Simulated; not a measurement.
tetragonal indium (1 0 1) on zinc-blende BAs (1 1 1) (film strained to the substrate, faces as cut)

A periodic stack without vacuum, tetragonal indium (1 0 1) on zinc-blende BAs (1 1 1) (film strained to the substrate, faces as cut): substrate slab As5B5, film In4, surface cells [[-1, 1], [-1, 0]] and [[-2, -1], [-1, -1]], film strained by -1.4 and +2.1 %, faces B/As and In/In as cut (like faces can put a slab off its formula).

The start was prepared with a machine-learned potential, and the result is one local minimum, with the in-plane cell held and forces under 0.04 eV/Å; the film can end far from its bulk form.

Computed with PBE (plane waves to 420 eV, PAW). No spin–orbit coupling; the runs are not spin-polarised; PBE gaps are too small against experiment. Its k-point mesh 11×11×1, Fermi–Dirac width 0.05 eV.

* **interface area**: 10.0 Å²
* **period**: 25.36 Å
* **gaps between the outermost planes at the two interfaces**: 2.80 and 2.36 Å
* **As–In contacts across the interfaces within 1.22 times the sum of covalent radii**: 1, mean 2.80 Å
* **B–In contacts across the interfaces within 1.22 times the sum of covalent radii**: 1, mean 2.36 Å

```
In4As5B5
1.0
    3.40158    -0.00066    -0.04927
    1.70091     2.94476     0.02976
   -1.18485     0.44836    25.39690
As B In
5 5 4
Direct
  0.06196   0.81818   0.07479
  0.46255   0.11710   0.18479
  0.86400   0.41584   0.29452
  0.26513   0.71489   0.40418
  0.66605   0.01397   0.51389
  0.71303   0.49293   0.04942
  0.11216   0.79232   0.15760
  0.51298   0.09132   0.26704
  0.91433   0.39029   0.37667
  0.31559   0.68920   0.48647
  0.73271   0.98368   0.62412
  0.55379   0.57782   0.73863
  0.90813   0.90107   0.85299
  0.65165   0.52402   0.95642
```
